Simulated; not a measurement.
An H-capped Sn nanowire along [110], 24 atoms a period besides the caps, relaxed period 4.743 Å, atoms relaxed at each strain.

| strain | energy (meV a period) | axial force (nN) |
|---|---|---|
| -0.015 | +39.8 | -1.80 |
| +0.015 | +37.5 | +1.63 |

All values below come from PBE (plane waves to 420 eV, PAW). Mesh 1×1×8. No spin polarisation. Periodic along z alone, with about 11 Å of vacuum beside it. An idealised model, cut from the diamond lattice of grey tin (α-Sn). Symmetry and one short period hold its shape; lower forms weren't sought. Values not marked SOC lack spin–orbit coupling. Buckling under compression is shut out by symmetry and the short period. Energies are free energies at a Fermi–Dirac width of 0.02 eV, from the unstrained cell.

Largest distance between nuclei across the axis 17.2 Å.

Question: Work out the axial stiffness dF/dε in two ways, and what it means for a modulus.

Answer: From the forces: (+1.63 − (-1.80))/0.030 = 114 nN. From the energies: (E₊ + E₋)/(ε² c) = 0.0773 eV/(0.015² × 4.743 Å) = 72.4 eV/Å = 116 nN. The two agree to within 2 %. A modulus needs an area, which is a convention at this size: a disc as wide as the nuclei (17.2 Å) gives 49 GPa, one 2.5 Å wider 37 GPa.
